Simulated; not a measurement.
## The (111) surface of ScAl3 in its 1x1 cell (cut with top plane 3 Al + Sc, bottom plane 3 Al + Sc), outermost plane spacing 2.37 Å in the ideal cut

Calculation: PBE (plane waves to 420 eV, PAW).

Slab: 20 atoms, Al15Sc5, 9.5 Å thick at the start (thin: gaps and levels are the slab's own); k 8x8x1, smearing 0.1 eV, dipole-corrected; all atoms relaxed; symmetry of the start imposed; no spin, no spin-orbit, no U.

| Quantity | Value |
|---|---|
| surface energy (mean of both faces) | 1.24 J/m² |
| surface energy before relaxation | 1.30 J/m² |
| work function of the top face | 4.24 eV |
| energy released by relaxation | 0.20 eV |
| cost | very roughly 90 core-seconds |
